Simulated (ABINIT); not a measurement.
ABINIT 10.0.3, DFT, PBE, plane waves, JTH v2.0 PBE PAW: NbRu3C, atoms displaced (from the phase in space group 221, mp-22351) (CNbRu3), 5 atoms. Basis and mesh were picked for this test and aren't claimed converged.

cell: 4.07, 4.07, 4.07 Å; 90, 90, 90°
distance to the nearest atom: 1.99 to 2.82 Å
task: scf
ecut: 15 Ha
pawecutdg: 30 Ha
nband: 40
k mesh (ngkpt): 4×4×4
shiftk: 0×0×0
nstep: 100
tolvrs: 1e-09
occopt: 7
tsmear: 0.002 Ha
prtwf: 0
prtden: 0
paral_kgb: 1
ranks over k-points and spins (np_spkpt): 2
ranks over bands (npband): 1
ranks over FFT planes (npfft): 1
bands a rank in one block (bandpp): 40
wfoptalg: 114
nline: 4 (default)
kptopt: 1 (default)
k-points after symmetry: 36
bands: 40
symmetry operations: 1

Settings of this run: diemac = 12, npulayit = 7, dielng = 1.07748, diemix = 0.2, iscf = 17, iprcel = 0; 2 ranks.

| iteration | deltaE (Ha) | residm | nres2 |
|---|---|---|---|
| 1 | -3.505E+02 | 9.324E-04 | 2.860E+01 |
| 2 | 1.094E-01 | 5.797E-06 | 9.764E+00 |
| 3 | 5.596E-02 | 4.109E-07 | 1.728E+00 |
| 4 | 4.746E-03 | 4.461E-09 | 6.360E-01 |
| 5 | 2.124E-03 | 1.462E-08 | 1.182E-01 |
| 6 | -2.746E-05 | 6.484E-09 | 3.290E-02 |
| 7 | 1.808E-04 | 5.342E-10 | 1.441E-03 |
| 8 | -1.315E-06 | 3.143E-11 | 4.889E-04 |
| 9 | -5.651E-07 | 4.396E-12 | 1.260E-04 |
| 10 | -3.273E-07 | 1.194E-11 | 3.197E-05 |
| 11 | -4.312E-07 | 1.553E-13 | 7.939E-06 |
| 12 | -2.560E-07 | 1.227E-14 | 4.922E-06 |
| 13 | -1.650E-07 | 7.792E-15 | 3.083E-06 |
| 14 | -1.061E-07 | 9.705E-15 | 1.938E-06 |
| 15 | -6.736E-08 | 4.652E-16 | 1.244E-06 |
| 16 | -4.320E-08 | 6.177E-17 | 8.019E-07 |
| 17 | -2.760E-08 | 6.299E-18 | 5.186E-07 |
| 18 | -1.766E-08 | 5.547E-16 | 3.342E-07 |
| 19 | -1.136E-08 | 8.258E-17 | 2.162E-07 |
| 20 | -7.326E-09 | 2.988E-16 | 1.376E-07 |
| 21 | -4.640E-09 | 1.298E-16 | 8.783E-08 |
| 22 | -2.969E-09 | 1.825E-17 | 5.619E-08 |
| 23 | -1.906E-09 | 6.693E-17 | 3.560E-08 |
| 24 | -1.217E-09 | 1.766E-17 | 2.282E-08 |
| 25 | -7.777E-10 | 7.191E-18 | 1.450E-08 |
| 26 | -4.999E-10 | 1.325E-17 | 9.183E-09 |
| 27 | -3.201E-10 | 1.758E-18 | 5.920E-09 |
| 28 | -2.037E-10 | 8.527E-20 | 3.818E-09 |
| 29 | -1.324E-10 | 5.503E-19 | 2.429E-09 |
| 30 | -8.367E-11 | 1.058E-19 | 1.566E-09 |
| 31 | -5.537E-11 | 1.771E-19 | 1.008E-09 |
| 32 | -3.342E-11 | 2.486E-19 | 6.452E-10 |

It converged after 32 SCF iterations.

### Question
The cycle is slow. Which setting should be changed?

### Answer
One answer among several that fit: diemix = 0.7 (default) (13 SCF iterations) or diemix = 1 (15 SCF iterations) or diemix = 0.4 (15 SCF iterations), all else kept. The first change moves the result by: energy under 0.001 meV/atom, forces (largest component) 0.0043 meV/Å, pressure under 0.001 GPa. Counts are of single runs.
